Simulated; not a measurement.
Checking a run of the unnamed code on Y₂Au (Pnma, 12 atoms in the cell). The aim is a self-consistent single point with DFT, PBEsol, plane waves, default PAW files made with PBE.

The input file:

Unnamed-code input:
```yaml
# Y2Au
crystal:
  lattice:
    - [7.115000, 0.000000, 0.000000]
    - [0.000000, 4.933000, 0.000000]
    - [0.000000, 0.000000, 8.908000]
  atoms:
    - { symbol: Au, position_ang: [1.728660, 1.233250, 3.562042] }
    - { symbol: Au, position_ang: [1.828840, 3.699750, 8.016042] }
    - { symbol: Au, position_ang: [5.286160, 1.233250, 0.891958] }
    - { symbol: Au, position_ang: [5.386340, 3.699750, 5.345958] }
    - { symbol: Y, position_ang: [1.048751, 1.233250, 0.719321] }
    - { symbol: Y, position_ang: [2.508749, 3.699750, 5.173321] }
    - { symbol: Y, position_ang: [4.606251, 1.233250, 3.734679] }
    - { symbol: Y, position_ang: [6.066249, 3.699750, 8.188679] }
    - { symbol: Y, position_ang: [0.114196, 1.233250, 6.021095] }
    - { symbol: Y, position_ang: [3.443304, 3.699750, 1.567095] }
    - { symbol: Y, position_ang: [3.671696, 1.233250, 7.340905] }
    - { symbol: Y, position_ang: [7.000804, 3.699750, 2.886905] }
basis:
  ecutwfc: 65.0
kpoints:
  mp_grid: { grid: [3, 5, 3] }
hamiltonian:
  xc: pbesol
  pseudopotentials: { kind: paw }
scf:
  occupations: { method: fermi_dirac, width: 0.1 }
output:
  forces: true
  eigenvalues: true
  stress: true
```

Output (repeated stretches shortened):

```
   [... lines left out ...]
Pseudopotential: Y, paw, valence charge 11
Crystal: 12 atoms, lattice volume = 312.656 Å³
Basis set: ecut = 65 eV, 369 PW (Γ), exchange–correlation on 40×30×48 points (8 copies of the dense FFT grid, shifted against one another)
Bands: 99, of which v1, the nominal top of the filled ones, is band 82 counted from 1 (81 counted from 0)
Symmetry: 8 space group operations
Space group: Pnma (ITA 62), of the structure as read, at distance tolerance 6.8e-5 Å
k-points: 12 of 45
PAW frozen core: Au, regenerated for the run's functional, and the local potential with it
PAW frozen core: Y, regenerated for the run's functional, and the local potential with it
Initial density: superposition of atomic densities (neutral atoms: chi_scale 0, normalization atom), corrected by the library's trained network
Initial wavefunctions: pseudopotential atomic-orbital guess
Eigensolver: davidson
Functional: x = pbesol(κ = 0.804, μ = 0.12345679012345678), c = pbesol(β = 0.046)
SCF iter   1: F=—  HF=-80887.476278 eV  |F-HF|=—  |Δ(HF+E_count)|=         —  Δρ=7.59e-1  dr2=2.40e3  ethr=1.77e-3  ⟨swp⟩=1.0  Hψ=4480  notcnv=0
all-band conjugate gradients solve this SCF's bands
preconditioner: auto → Kerker (q_TF=auto, 2.450 Å⁻¹)
SCF iter   2: F=—  HF=-80091.697214 eV  |F-HF|=—  |Δ(HF+E_count)|=    7.96e2  Δρ=5.06e-1  dr2=9.47e2  ethr=1.77e-3  ⟨swp⟩=4.4  Hψ=3289  notcnv=0  defer=1
   [... lines left out ...]
SCF iter   9: F=—  HF=-79445.418061 eV  |F-HF|=—  |Δ(HF+E_count)|=   6.16e-2  Δρ=5.39e-5  dr2=8.91e-6  ethr=2.73e-8  ⟨swp⟩=2.8  Hψ=2294  notcnv=0
SCF iter  10: F=—  HF=-79445.418060 eV  |F-HF|=—  |Δ(HF+E_count)|=   1.38e-6  Δρ=3.61e-5  dr2=3.75e-6  ethr=5.43e-9  ⟨swp⟩=1.1  Hψ=1189  notcnv=0
SCF iter  11: F=-79445.418059 eV  HF=-79445.418059 eV  |F-HF|=9.95e-9  |Δ(HF+E_count)|=   8.50e-7  Δρ=2.18e-6  dr2=2.62e-8  ethr=6.10e-11  ⟨swp⟩=9.8  Hψ=5208  notcnv=0
SCF 1 converged in 11 iterations: F = -79445.418059 eV  dr2 = 2.62e-8
Free energy (F): -79445.418059 eV
Internal energy: -79445.090178 eV  (E = F + TS)
E sigma→0 (E₀):  -79445.254119 eV
Entropy (-TS):   -0.327881 eV (-27.323 meV/atom)
Fermi energy:    18.131571 eV
--- Forces (eV/Å), atoms counted from 1 ---
  atom   1  Au     0.25136981     0.00000000     2.55213171
  atom   2  Au    -0.25136981     0.00000000     2.55213171
  atom   3  Au     0.25136981    -0.00000000    -2.55213171
  atom   4  Au    -0.25136981     0.00000000    -2.55213171
  atom   5  Y     -1.47910332    -0.00000000     1.41672320
  atom   6  Y      1.47910332     0.00000000     1.41672320
  atom   7  Y     -1.47910332    -0.00000000    -1.41672320
   [... lines left out ...]
  atom  12  Y      0.38480829     0.00000000     3.92375407
--- Stress (GPa, compression-positive) ---
      -60.655941       0.000000      -0.000000
        0.000000     -45.823601       0.000000
       -0.000000       0.000000     -66.160019
  P = ⅓ Tr σ = -57.5465 GPa (-575.465 kbar)
  The stress holds the Pulay correction. Without it, at fixed plane waves, as pw.x and ABINIT print it: P = -1800.9063 GPa
```

### Question
Can these results be used? Check the input.

### Answer
The run is not sound. The fault is a basis or grid far too coarse for these potentials. The error of an incomplete plane-wave basis or grid does not cancel at such settings. To fix it, restore the cutoff that the potentials need and check convergence. The run converged in 11 iterations without an error; against the sound input the free energy rises by 246 eV/atom, the pressure goes from -1.68 to -57.55 GPa and the largest force goes from 0.086 to 3.943 eV/Å. At a fixed set of plane waves, without the program's Pulay estimate, the pressure is -1800.91 GPa against -1.69 GPa.

The sound input it was made from differs as follows (other fixes are possible; the smearing width is nearly the same in both, only given in another unit, and is not at fault):
```diff
-  ecutwfc: 65.0
+  ecutwfc: 30.9 Ry
-  occupations: { method: fermi_dirac, width: 0.1 }
+  occupations: { method: fermi_dirac, width: 0.0073 Ry }
```

With that input, the run converged in 7 iterations: free energy E − TS (on the zero of these files) -82397.1448 eV; Fermi level (on the code's own zero) 12.46 eV; pressure -1.68 GPa; largest force (vector length) 0.086 eV/Å (DFT, PBEsol, plane waves, default PAW files made with PBE).

On the sound input: the starting cell comes from a database of published, mostly measured structures (it also holds non-ambient and calculated ones), without a prior relaxation at this level. Spin-orbit coupling is off. The unnamed code's pressure includes its estimate of the finite-basis (Pulay) stress.
